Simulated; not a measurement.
# Na2S, response to strain

The reference is Na₂S in the anti-fluorite structure (space group Fm-3m, No. 225; a = 6.501 Å). Axes: x, y, z lie along the cube axes.

Strains are applied to the cell and any free atomic positions relax; under biaxial strain the out-of-plane vector relaxes too.

Method: PBEsol, PAW, cutoff 420 eV, no spin-orbit coupling.

Notes on the quantities. energy relative to the base: free energy F.

```json
[
 {"case": "base", "band gap": "2.43 eV", "energy relative to the base": "0 meV/atom", "shortest interatomic distance": "2.815 Å", "ratio −ε⊥/ε∥": "–"},
 {"case": "biaxial strain −3.00 %, plane normal [001], relaxed out of plane", "band gap": "2.52 eV", "energy relative to the base": "+8.4 meV/atom", "shortest interatomic distance": "[?]", "ratio −ε⊥/ε∥": "0.63"},
 {"case": "biaxial strain −2.50 %, plane normal [001], relaxed out of plane", "band gap": "2.51 eV", "energy relative to the base": "+5.8 meV/atom", "shortest interatomic distance": "[?]", "ratio −ε⊥/ε∥": "0.63"},
 {"case": "biaxial strain −1.00 %, plane normal [001], relaxed out of plane", "band gap": "2.46 eV", "energy relative to the base": "+0.9 meV/atom", "shortest interatomic distance": "2.802 Å", "ratio −ε⊥/ε∥": "0.62"},
 {"case": "biaxial strain −0.50 %, plane normal [001], relaxed out of plane", "band gap": "2.45 eV", "energy relative to the base": "+0.2 meV/atom", "shortest interatomic distance": "2.809 Å", "ratio −ε⊥/ε∥": "–"},
 {"case": "biaxial strain +0.50 %, plane normal [001], relaxed out of plane", "band gap": "[?]", "energy relative to the base": "+0.2 meV/atom", "shortest interatomic distance": "2.822 Å", "ratio −ε⊥/ε∥": "–"},
 {"case": "biaxial strain +1.50 %, plane normal [001], relaxed out of plane", "band gap": "2.33 eV", "energy relative to the base": "+1.9 meV/atom", "shortest interatomic distance": "2.836 Å", "ratio −ε⊥/ε∥": "0.57"},
 {"case": "biaxial strain +2.00 %, plane normal [001], relaxed out of plane", "band gap": "2.30 eV", "energy relative to the base": "+3.4 meV/atom", "shortest interatomic distance": "2.842 Å", "ratio −ε⊥/ε∥": "0.56"},
 {"case": "biaxial strain +2.50 %, plane normal [001], relaxed out of plane", "band gap": "2.27 eV", "energy relative to the base": "+5.3 meV/atom", "shortest interatomic distance": "2.850 Å", "ratio −ε⊥/ε∥": "0.56"},
 {"case": "biaxial strain +3.00 %, plane normal [001], relaxed out of plane", "band gap": "2.24 eV", "energy relative to the base": "+7.7 meV/atom", "shortest interatomic distance": "2.857 Å", "ratio −ε⊥/ε∥": "[?]"}
]
```

Task: Some entries are withheld; estimate them.

Result: 
- biaxial strain −3.00 %, plane normal [001], relaxed out of plane, shortest interatomic distance: 2.777 Å
- biaxial strain −2.50 %, plane normal [001], relaxed out of plane, shortest interatomic distance: 2.784 Å
- biaxial strain +0.50 %, plane normal [001], relaxed out of plane, band gap: 2.40 eV
- biaxial strain +3.00 %, plane normal [001], relaxed out of plane, ratio −ε⊥/ε∥: 0.55

Whether these cells are dynamically stable was not tested.
